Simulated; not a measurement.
Input and output of a zone-centre phonon calculation for NaHO (Cmcm, 6 atoms in the cell).

Method: LDA (PW92), default PAW files made with PBE (plane waves).

```xyz
6
Lattice="1.6792 -5.4349 0.0000 1.6792 5.4349 0.0000 0.0000 0.0000 3.3431" Properties=species:S:1:pos:R:3 pbc="T T T"
Na     1.6792     1.7467     0.8358
Na     1.6792    -1.7467     2.5073
H      1.6792     4.9788     0.8358
H      1.6792    -4.9788     2.5073
O      1.6792    -4.0167     2.5073
O      1.6792     4.0167     0.8358
```

Reference input (self-consistent single point, DFT, LDA (PW92), plane waves, default PAW files made with PBE): basis.ecutwfc = 420 eV; kpoints.mp_grid.grid = 8 8 7; hamiltonian.xc = lda; hamiltonian.pseudopotentials = {kind: paw} (the program's default PAW files); scf.occupations.method = fixed. This run's input differs from it in these lines:

Input:
```diff
@@ -14,3 +14,3 @@
 basis:
-  ecutwfc: 420.0 eV
+  ecutwfc: 295.0 eV
 kpoints:
@@ -25,6 +25,6 @@
     method: fixed
-output:
-  forces: true
-  eigenvalues: true
-  stress: true
+phonons:
+  method: dfpt
+  dielectric: true
+  rigid_motions: translations
```

Output, abridged:

```
SCF iter   1: F=—  HF=-4076.746053 eV  |F-HF|=—  |Δ(HF+E_count)|=         —  Δρ=2.81e-2  dr2=2.58e-1  ethr=1.77e-3  ⟨swp⟩=4.1  Hψ=18983  notcnv=0  defer=708
all-band conjugate gradients solve this SCF's bands
preconditioner: auto → none
SCF iter   2: F=—  HF=-4076.678348 eV  |F-HF|=—  |Δ(HF+E_count)|=   6.77e-2  Δρ=1.37e-2  dr2=8.30e-2  ethr=8.05e-4  ⟨swp⟩=2.0  Hψ=9055  notcnv=0  defer=889
   [... lines left out ...]
SCF iter   5: F=—  HF=-4076.657221 eV  |F-HF|=—  |Δ(HF+E_count)|=   4.35e-5  Δρ=1.97e-4  dr2=7.63e-6  ethr=9.09e-7  ⟨swp⟩=2.0  Hψ=5346  notcnv=0  defer=341
SCF iter   6: F=—  HF=-4076.657222 eV  |F-HF|=—  |Δ(HF+E_count)|=   7.16e-7  Δρ=3.58e-5  dr2=2.86e-7  ethr=2.38e-8  ⟨swp⟩=2.2  Hψ=6653  notcnv=0  defer=314
SCF iter   7: F=—  HF=-4076.657221 eV  |F-HF|=—  |Δ(HF+E_count)|=   4.23e-7  Δρ=7.11e-6  dr2=1.12e-8  ethr=8.95e-10  ⟨swp⟩=2.2  Hψ=6749  notcnv=0  defer=314
SCF iter   8: F=-4076.657221 eV  HF=-4076.657221 eV  |F-HF|=3.73e-11  |Δ(HF+E_count)|=   1.19e-9  Δρ=4.35e-7  dr2=6.64e-11  ethr=1.00e-12  ⟨swp⟩=11.0  Hψ=32833  notcnv=0
SCF 1 converged in 8 iterations: F = -4076.657221 eV  dr2 = 6.64e-11
DFPT response loops at Γ: preconditioner auto → Resta (q_TF=auto, 2.450 Å⁻¹)  ε∞=4.5 (no band partly filled) …
── the response to a field inside a basis, on 8×8×8 k-points: an SCF that follows is theirs, and a resumed run solves both again ──
Crystal: 6 atoms, lattice volume = 61.021 Å³
Bands: 17, of which v1, the nominal top of the filled ones, is band 16 counted from 1 (15 counted from 0)
k-points: 80 of 512
Initial density: handed on by an earlier stage of this run
Initial wavefunctions: pseudopotential atomic-orbital guess (no wavefunctions were taken with the density)
Eigensolver: Dense (80 Hₖ)
   [... lines left out ...]
Free energy (F): -4076.657221 eV
Fermi energy:    1.838925 eV
   [... lines left out ...]
       -538.54      1            14.9468
       -304.82      1             0.0000
         99.18      1             0.0000
   [... 12 lines left out ...]
  optical modes at Γ + LO–TO along q̂ = [0.0000, 0.0000, 1.0000]:
      ω (cm⁻¹)  modes    IR ((D/Å)²/amu)
       -357.40      1             7.9534
       -304.82      1             0.0000
         99.18      1             0.0000
   [... 12 lines left out ...]
```

The run's two SCF solutions took 14 iterations in all, 8 of them in the first.

Summary of the result:
- Free energy E − TS (on the zero of these files) = -4076.6572 eV
- Top of the valence band (on the code's own zero) = 1.84 eV
- Gap on the k-point mesh = 2.93 eV
- Zone-centre frequencies (cm⁻¹; negative means imaginary) = -539, -305, 0, 0, 0, 99, 148, 217, 222, 237, 251, 268, 273, 302, 452, 715, 3719, 3740
- ε∞ at this k-point mesh, which may be far from converged in small-gap cells (xx, yy, zz) = 2.40, 2.39, 2.55
- Born charges at this mesh (mean of the diagonal, e) = Na 1.01, Na 1.01, H 0.31, H 0.31, O -1.32, O -1.32

The starting cell comes from a database of computed structures (which also holds hypothetical and non-ambient phases and stackings), without a prior relaxation at this level. Forces of up to 0.65 eV/Å (at 420 eV) remain along the O–H bonds. They push H and O apart, which softens the sideways motion of H, so the imaginary modes don't show that the relaxed crystal is unstable. Its lattice was rescaled by up to half a per cent. The cutoff lies below the one recommended for these files. The frequencies listed for the zone centre hold no LO-TO term.

Cost on one core of a shared machine: roughly 5 min.
